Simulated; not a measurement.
V_Al+V_O in corundum (start: the Al site; O 1.87 Å away; 120-site cell, 2×2×2 Γ-centred sampling), charge +1. Level of theory: PBE, PAW (plane waves to 420 eV).

| Property | Result |
|---|---|
| total energy of the defect cell | -65728.6276 eV |
| total energy of the perfect cell | -66835.3083 eV |
| μ(O) in O2 molecule in a box, atoms added −1 | -564.9684 eV |
| μ(Al) in fcc Al, atoms added −1 | -537.5045 eV |
| Δμ(O), Al-rich | -4.963 eV |
| Δμ(Al), Al-rich | 0.000 eV |
| valence-band maximum on the cell's zero | 7.358 eV |
| image correction with alignment | -0.157 eV |
| Fermi level above the maximum | 2.10 eV |

**Question.** Work out the formation energy.

**Answer.** E_f = E(defect) − E(perfect) − Σ n μ + q (E_VBM + E_F) + E_corr = 1106.681 − (1107.436) + (9.458) + (-0.157) = 8.54 eV.
